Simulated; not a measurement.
## InAs under a change: uniaxial strain ε_yy = −3.42 %

Base system: InAs in the zinc blende structure (space group F-43m, No. 216; a = 6.187 Å). Axes: x, y, z lie along the cube axes.

The change: the cell is compressed by 3.42 % along y with no lateral relaxation, atoms relaxed at fixed cell.

All numbers come from an electronic-structure code, PBE, PAW, cutoff 420 eV, spin-orbit coupling left out, earlier PAW set. Settings: 9×9×9 k-points, 0.05 eV Fermi–Dirac smearing.

- Volume per atom = 28.59 Å³ (base 29.60 Å³)
- Space group = I-4m2 (No. 119) (base F-43m (No. 216))
- Shortest interatomic distance = 2.649 Å (base 2.679 Å)
- Energy relative to the base (free energy F) = +7.9 meV/atom
- Pressure (mean of the normal stresses, compression positive) = 1.8 GPa (base 0.0 GPa)
- Band gap = 0.06 eV (uncertain: the edges found look like a band crossing or inverted bands; the changed cell) (base zero)
- Stress (xx, yy, zz, yz, xz, xy; compression positive) = (1.5, 2.5, 1.5, 0.0, 0.0, 0.0) GPa (rough)

Without a gap, meshes like the base's 9×9×9 leave anisotropic stresses uncertain by several tenths of a GPa, and small strain energies with them. Whether these cells are dynamically stable was not tested. All final runs are without spin polarisation. A zero or small gap of InAs can be the functional's error rather than a property of the material.
